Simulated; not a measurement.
## BaTe (Pm-3m, No. 221; start mp-2600; another space group than a measured phase of this formula): band gap by level of theory

No measured value is used here.

```
level (code)              value (eV)
-------------------  ---------------
LDA                    0.62
PBEsol+SOC  0.61 (indirect)
r²SCAN+SOC       (withheld)
HSE06+SOC   1.33 (indirect)
PBE0                   1.99
r²SCAN0          (withheld)
```

Question: Complete the blanks.

Answer: 
- r²SCAN+SOC, value (eV): 1.04 (indirect)
- r²SCAN0, value (eV): 2.22

Computed values are for a static lattice. Spin–orbit coupling is included only where a level's name says +SOC; with heavier elements it mostly lowers gaps and can invert bands.  Values are at the PBEsol cell. A gap with no kind marked need not be direct: PBE0's is indirect too. Cutoffs and k meshes differ between the levels. The program's density-functional and Hartree–Fock values are scalar-relativistic unless marked +SOC, with PAW data made under PBE.

A start named mp-… is a Materials Project structure, which can be a computed phase never made.
